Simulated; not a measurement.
The reference is Sr$_{2}$IrO$_{4}$ (space group I4/mmm, No. 139; a = 3.892 Å, c = 12.540 Å; an idealised cell from a computed database, without the octahedral rotations of the real crystal).

Levels (PAW): PBEsol (420 eV, scalar-relativistic without spin-orbit coupling); PBEsol+SOC (420 eV, noncollinear with spin-orbit coupling).

The geometry is relaxed with PBEsol.

```
Item               Value
---------------  -------
PBEsol pressure  0.0 GPa
```

Predict the pressure from PBEsol+SOC.

The pressure goes from zero to 0.8 GPa.

Single points use the geometry relaxed with PBEsol. Differences between runs with and without spin-orbit coupling are approximate. No phonon test of stability was made. No Hubbard U is applied, and correlation can decide whether such a compound is a metal. Both runs are non-magnetic and metallic, whereas real Sr$_{2}$IrO$_{4}$ is an antiferromagnetic insulator at low temperature. An odd electron count without spin: Sr2IrO4.
